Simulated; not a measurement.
rock salt KCl: three-phonon plus isotope scattering at 300 K, which omits the four-phonon, boundary and defect scattering of a real crystal, from the program (plane waves, PAW) with several functionals, beside measured values. Phonon and k meshes: LDA 6×6×6 / 6×6×6; PBEsol 6×6×6 / 6×6×6; PBE 6×6×6 / 6×6×6; r2SCAN 6×6×6 / 6×6×6. Unless called populations, κ holds the coherence term between modes besides the Boltzmann populations. Scattering mesh 15×15×15. Misses against the measured value stand in brackets.

```tsv
quantity	LDA	PBEsol	PBE	r2SCAN	measured
lattice thermal conductivity (W/(m K))	12.3 (+73 %)	9.40 (+32 %)	7.57 (+7 %)	11.2 (+58 %)	7.10
```

Static volumes: LDA 28.05, PBEsol 30.41, r2SCAN 31.15, PBE 32.49 Å³/atom. The lattice thermal conductivity does not move one way with the volume in this order; PBE lies closest to the measured value, and PBE is high by 7 %.

These misses hold whatever the vibrational approximation and the meshes add; that part was not separated from the functional's.

Measured values: Cormac Toher, Corey Oses, Jose J. Plata et al., Physical Review Materials (2017), arXiv:1611.05714.

The program is an electronic-structure code.
